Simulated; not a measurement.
## What isotropic strain +1.86 % does to TiS2

Consider TiS2 in the CdI2 type structure (space group P-3m1, No. 164; a = 3.410 Å, c = 5.741 Å; layered, stacked along the Cartesian z axis).

The change: the cell is scaled by 1.0186 in all directions; the atoms relax in the strained cell.

Computed with r2SCAN+rVV10, PAW, 500 eV (no spin-orbit coupling). k-mesh 16×16×8 (Γ-centred); smearing 0.05 eV (Fermi–Dirac).

| quantity | base | changed | shift |
|---|---|---|---|
| volume per atom | 19.27 Å³ | 20.37 Å³ | +1.10 Å³ |
| space group | P-3m1 (No. 164) | P-3m1 (No. 164) | – |
| shortest interatomic distance | 4.572 bohr | 4.605 bohr | +0.033 bohr |
| energy relative to the base (free energy F) | 0 meV/atom | +8.9 meV/atom | +8.9 meV/atom |
| pressure (mean of the normal stresses, compression positive) | 0.0 kbar | -25.0 kbar | -25.0 kbar |
| band gap | 0.13 eV | 0.36 eV | +0.23 eV |
| gap character | indirect, Γ → L | indirect, Γ → L | – |
| smallest direct gap | 0.61 eV | 0.68 eV | +0.07 eV |
| mean gap deformation potential ΔEg/Δln V | – | +4.1 eV | – |
| valence-band top at Γ (three highest levels, from the VBM) | 0.00, 0.00, -0.15 eV | 0.00, 0.00, -0.08 eV | – |
| valley order (the lowest conduction-band minima on the path, energy above the VBM, named in the base's zone) | – | L (1/2, 0, 1/2) 0.36 eV; A (0, 0, 1/2) 0.67 eV; K (1/3, 1/3, 0) 1.28 eV | – |
| largest internal atomic displacement | – | 0.048 Å | – |

No phonon test of stability was made. The final runs are not spin-polarised. The zero or small gap of TiS2 can change with the level of theory.
